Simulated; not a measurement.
# TlBr with two functionals, 7 layers

The reference is TlBr in the CsCl type structure (space group Pm-3m, No. 221; a = 4.053 Å). Axes: x, y, z lie along the cube axes.

(Cell as relaxed with PBE.)

Levels (PAW, earlier PAW set): PBE (420 eV, no spin-orbit coupling); PBEsol (420 eV, no SOC).

Each level relaxes its own structure.

| base | PBE | PBEsol |
|---|---|---|
| volume per atom | 33.29 Å³ | 29.99 Å³ |
| lattice parameter a | 405.3 pm | 391.5 pm |
| band gap | 2.00 eV | 1.59 eV |

Modification: a free-standing slab of 7 layers (14 atoms, 2 a layer) is cut normal to [110], with 15 Å of vacuum and the in-plane cell held at bulk.

```json
[
 {"quantity": "smallest direct gap", "PBE": "2.11 eV", "PBEsol": "[?]"},
 {"quantity": "excess energy per area of both faces (slab less bulk energy over the cell's area: twice a surface energy)", "PBE": "0.21 J/m²", "PBEsol": "[?]"},
 {"quantity": "shortest interatomic distance", "PBE": "335.8 pm", "PBEsol": "[?]"},
 {"quantity": "gap character", "PBE": "indirect, Y → X", "PBEsol": "[?]"}
]
```

Task: What does PBEsol give?

Result: 
- smallest direct gap, PBEsol: 1.73 eV
- excess energy per area of both faces (slab less bulk energy over the cell's area: twice a surface energy), PBEsol: 0.32 J/m²
- shortest interatomic distance, PBEsol: 326.5 pm
- gap character, PBEsol: indirect, Y → X

PBE's smallest direct gap lies 0.38 eV above PBEsol's; PBE's excess energy per area of both faces lies 0.104 J/m² below PBEsol's; PBE's shortest interatomic distance lies 9.37 pm above PBEsol's (2.9 %); the two agree on the gap character. Neither level is exact; PBEsol is the comparison here, not a measurement.

The excess energy carries the mismatch between the slab's and the bulk's meshes. With Tl present, leaving out spin-orbit coupling can change the band edges. Whether these cells are dynamically stable was not tested. k-point labels follow each cell's own Brillouin zone.
